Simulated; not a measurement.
# The (210) surface of TiAl3 in its 1x1 cell (cut with top plane 3 Al + Ti, bottom plane 3 Al + Ti), outermost plane spacing 0.86 Å in the ideal cut

Method: PBE (plane waves to 420 eV, PAW).

Set-up: 52 atoms, Al39Ti13, 10.3 Å thick at the start (thin: gaps and levels are the slab's own); mesh 5x5x1; 0.1 eV smearing; dipole correction on; all atoms relaxed; start symmetry kept, larger cells not searched; no spin, no spin-orbit, no U.

The work function of the top face is 4.01 eV, the energy released by relaxation comes out as 0.70 eV and the cost is roughly 30 core-minutes.
